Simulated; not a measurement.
## Magnetic orders in MnPd

The reference is MnPd (space group P4/mmm, No. 123; ferromagnetic).

```
CELL_PARAMETERS angstrom
      2.92638     0.00000     0.00000
      0.00000     2.92638     0.00000
      0.00000     0.00000     3.36723
ATOMIC_POSITIONS crystal
  Mn 0.00000 0.00000 0.00000
  Pd 0.50000 0.50000 0.50000
```

Each order is relaxed in cell and atoms; arrows give the starting signs on the magnetic atoms.

Computed with PBEsol (PAW; 420 eV plane waves; no spin-orbit coupling).

Notes on the quantities. energy relative to the base: σ→0; to 0.01 eV only: unlike meshes or grids.

```tsv
variant	energy relative to the base	largest site moment	volume per atom
base	0.00 eV/atom	3.85 μB	14.42 Å³
↑↓ start, q = (0, 0, 1/2), 4 atoms	-0.05 eV/atom	3.71 μB	14.19 Å³
non-magnetic	+0.32 eV/atom	–	12.50 Å³
↑↓ start, q = (0, 1/2, 1/2), 4 atoms	-0.17 eV/atom	3.62 μB	13.84 Å³
↑↓ start, q = (0, 1/2, 0), 4 atoms	-0.07 eV/atom	3.70 μB	14.09 Å³
↑↓ start, q = (1/2, 1/2, 0), 4 atoms	-0.17 eV/atom	3.62 μB	13.84 Å³
↑↓ start, q = (1/2, 1/2, 1/2), 4 atoms	-0.10 eV/atom	3.62 μB	13.94 Å³
```

The magnetic state is the one reached from the starting moments; the real material's order can differ, and small cells can't hold many antiferromagnetic ones. Stability against distortions was not tested. Spin-polarised in the final run: ↑↓ start, q = (0, 0, 1/2), 4 atoms, base, ↑↓ start, q = (0, 1/2, 1/2), 4 atoms, ↑↓ start, q = (0, 1/2, 0), 4 atoms, ↑↓ start, q = (1/2, 1/2, 0), 4 atoms and ↑↓ start, q = (1/2, 1/2, 1/2), 4 atoms; the other runs are not.
